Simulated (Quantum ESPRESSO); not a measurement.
Worked example: self-consistent single point of SbPbBrO₂ (I4mm, 5 atoms in the cell) in Quantum ESPRESSO

Method of the run: LDA (PZ), GBRV 1.5 ultrasoft (LDA) pseudopotentials (plane waves; Quantum ESPRESSO).

Input as run:

```fortran
&control
 calculation = 'scf'
 outdir = './tmp'
 pseudo_dir = './'
 tprnfor = .true.
 tstress = .true.
/
&system
 ibrav = 7
 celldm(1) = 7.4302708412
 celldm(3) = 3.306991731796
 nat = 5
 ntyp = 4
 ecutwfc = 40
 ecutrho = 200
 occupations = 'fixed'
 nbnd = 30
/
&electrons
 conv_thr = 1.0e-11
/
ATOMIC_SPECIES
Sb   121.7600  sb_lda_v1.4.uspp.F.UPF
Pb   207.2000  pb_lda_v1.uspp.F.UPF
Br    79.9040  br_lda_v1.4.uspp.F.UPF
O     15.9990  o_lda_v1.2.uspp.F.UPF
ATOMIC_POSITIONS crystal
Sb    0.0000000000    0.3289500000    0.3289500000
Pb    0.0000000000    0.6388100000    0.6388100000
Br    0.0000000000    0.9980100000    0.9980100000
O    -0.5000000000    0.2550200000    0.7550200000
O    -0.5000000000    0.7550200000    0.2550200000
K_POINTS automatic
7 7 7  0 0 0
```

Log, with long lists cut:

```
     G-vector sticks info
     --------------------
     sticks:   dense  smooth     PW     G-vecs:    dense   smooth      PW
     Sum        1517    1209    377                32395    23133    4015

     bravais-lattice index     =            7
     lattice parameter (alat)  =       7.4303  a.u.
     unit-cell volume          =     678.2926 (a.u.)^3
     number of atoms/cell      =            5
     number of atomic types    =            4
     number of electrons       =        48.00
     number of Kohn-Sham states=           30
     kinetic-energy cutoff     =      40.0000  Ry
     charge density cutoff     =     200.0000  Ry
     scf convergence threshold =      1.0E-11
     mixing beta               =       0.7000
     number of iterations used =            8  plain     mixing
     Exchange-correlation= SLA  PZ   NOGX NOGC
                           (   1   1   0   0   0   0   0)

     crystal axes: (cart. coord. in units of alat)
               a(1) = (   0.500000  -0.500000   1.653496 )
               a(2) = (   0.500000   0.500000   1.653496 )
               a(3) = (  -0.500000  -0.500000   1.653496 )

     reciprocal axes: (cart. coord. in units 2 pi/alat)
               b(1) = (  1.000000 -1.000000  0.000000 )
               b(2) = (  0.000000  1.000000  0.302390 )
               b(3) = ( -1.000000  0.000000  0.302390 )

     ./sb_lda_v1.4.uspp.F.UPF
     Pseudo is Ultrasoft + core correction, Zval = 15.0
     Using radial grid of  891 points,  6 beta functions with:
     Q(r) pseudized with  8 coefficients,  rinner =    1.350   1.350   1.350
                                                       1.350   1.350

     ./pb_lda_v1.uspp.F.UPF
     Pseudo is Ultrasoft + core correction, Zval = 14.0
     Using radial grid of  899 points,  6 beta functions with:
     Q(r) pseudized with  6 coefficients,  rinner =    1.000   1.000   1.000
                                                       1.000   1.000

     ./br_lda_v1.4.uspp.F.UPF
     Pseudo is Ultrasoft + core correction, Zval =  7.0
     Using radial grid of  879 points,  6 beta functions with:
     Q(r) pseudized with  8 coefficients,  rinner =    1.100   1.100   1.100
                                                       1.100   1.100

     ./o_lda_v1.2.uspp.F.UPF
     Pseudo is Ultrasoft + core correction, Zval =  6.0
     Using radial grid of  737 points,  5 beta functions with:
     Q(r) pseudized with  8 coefficients,  rinner =    0.900   0.900   0.900
                                                       0.900   0.900

     atomic species   valence    mass     pseudopotential
     Sb               15.00   121.76000     Sb( 1.00)
     Pb               14.00   207.20000     Pb( 1.00)
     Br                7.00    79.90400     Br( 1.00)
     O                 6.00    15.99900     O ( 1.00)

      8 Sym. Ops. (no inversion) found

   Cartesian axes

     site n.     atom                  positions (alat units)
         1        Sb     tau(   1) = (   0.0000000   0.0000000   1.0878349  )
         2        Pb     tau(   2) = (   0.0000000   0.0000000   2.1125394  )
         3        Br     tau(   3) = (   0.0000000   0.0000000   3.3004108  )
         4        O      tau(   4) = (  -0.5000000   0.0000000   0.8433490  )
         5        O      tau(   5) = (   0.0000000   0.5000000   0.8433490  )

     number of k points=    40
                       cart. coord. in units 2pi/alat
        k(    1) = (   0.0000000   0.0000000   0.0000000), wk =   0.0058309
        k(    2) = (  -0.1428571   0.0000000   0.0431985), wk =   0.0466472
        k(    3) = (  -0.2857143   0.0000000   0.0863970), wk =   0.0466472
   [... 37 lines left out ...]

     Dense  grid:    32395 G-vectors     FFT dimensions: (  64,  64,  64)

     Smooth grid:    23133 G-vectors     FFT dimensions: (  54,  54,  54)

     Initial potential from superposition of free atoms

     starting charge      46.9982, renormalised to      48.0000

     negative rho (up, down):  1.663E-02 0.000E+00

     Self-consistent Calculation

     iteration #  1     ecut=    40.00 Ry     beta= 0.70
     Davidson diagonalization with overlap
     ethr =  1.00E-02,  avg # of iterations =  2.1

     negative rho (up, down):  1.389E-02 0.000E+00

     total energy              =    -459.24109947 Ry
     estimated scf accuracy    <       1.20449147 Ry

     iteration #  2     ecut=    40.00 Ry     beta= 0.70
     Davidson diagonalization with overlap
     ethr =  2.51E-03,  avg # of iterations =  2.7

     negative rho (up, down):  1.534E-02 0.000E+00

     total energy              =    -458.64969792 Ry
     estimated scf accuracy    <       5.99516851 Ry

     iteration #  3     ecut=    40.00 Ry     beta= 0.70
     Davidson diagonalization with overlap
     ethr =  2.51E-03,  avg # of iterations =  2.2

     negative rho (up, down):  1.555E-02 0.000E+00

     total energy              =    -459.82385567 Ry
     estimated scf accuracy    <       0.40025473 Ry

   [... 10 blocks of this kind left out ...]

     iteration # 14     ecut=    40.00 Ry     beta= 0.70
     Davidson diagonalization with overlap
     ethr =  8.93E-13,  avg # of iterations =  5.3

     negative rho (up, down):  1.537E-02 0.000E+00

     total energy              =    -459.86485945 Ry
     estimated scf accuracy    <          5.6E-11 Ry

     iteration # 15     ecut=    40.00 Ry     beta= 0.70
     Davidson diagonalization with overlap
     ethr =  1.17E-13,  avg # of iterations =  5.3

     negative rho (up, down):  1.537E-02 0.000E+00

     End of self-consistent calculation

          k = 0.0000 0.0000 0.0000 (  2921 PWs)   bands (ev):

   -21.3062 -21.2686 -21.2662 -21.2662 -21.2399 -10.9283  -9.2148  -8.0914
    -8.0914  -8.0895  -8.0880  -7.7339  -6.5330  -0.8851   1.6543   2.2741
     2.2741   5.3445   5.5176   5.6507   5.6507   6.0914   6.0914   6.6923
     9.0244  11.5132  12.5434  12.5434  13.5099  13.5099

          k =-0.1429 0.0000 0.0432 (  2912 PWs)   bands (ev):

   -21.3023 -21.2703 -21.2661 -21.2650 -21.2406 -10.8375  -9.2806  -8.1046
    -8.0944  -8.0898  -8.0778  -7.7343  -6.4833  -0.8512   1.1723   2.3680
     2.4267   5.0368   5.3712   5.5409   5.6279   6.1324   6.1361   6.9832
     9.3678  11.4918  12.0686  12.4633  13.2236  13.6079

   [... 38 blocks of this kind left out ...]

     highest occupied, lowest unoccupied level (ev):     7.3628    8.7549

!    total energy              =    -459.86485945 Ry
     estimated scf accuracy    <          1.9E-12 Ry

     The total energy is the sum of the following terms:
     one-electron contribution =    -179.01995644 Ry
     hartree contribution      =     119.57634958 Ry
     xc contribution           =    -146.64837736 Ry
     ewald contribution        =    -253.77287523 Ry

     convergence has been achieved in  15 iterations

     negative rho (up, down):  1.537E-02 0.000E+00

     Forces acting on atoms (cartesian axes, Ry/au):

     atom    1 type  1   force =     0.00000000    0.00000000   -0.02057040
     atom    2 type  2   force =     0.00000000    0.00000000    0.02305278
     atom    3 type  3   force =     0.00000000    0.00000000    0.00496634
     atom    4 type  4   force =     0.00000000    0.00000000   -0.00372435
     atom    5 type  4   force =     0.00000000    0.00000000   -0.00372435

     Total force =     0.031733     Total SCF correction =     0.000004

     negative rho (up, down):  1.537E-02 0.000E+00
          total   stress  (Ry/bohr**3)                   (kbar)     P=      -59.60
  -0.00043199  -0.00000000   0.00000000          -63.55       -0.00        0.00
   0.00000000  -0.00043199  -0.00000000            0.00      -63.55       -0.00
   0.00000000  -0.00000000  -0.00035138            0.00       -0.00      -51.69

   JOB DONE.
```

The run converged in 15 iterations.

The starting cell comes from a database of computed structures (which also holds hypothetical and non-ambient phases and stackings), without a prior relaxation at this level. Spin-orbit coupling is off. With a pressure of about -6 GPa the cell is away from its equilibrium volume at this level.

Cost on one core of a shared machine: roughly 90 s.
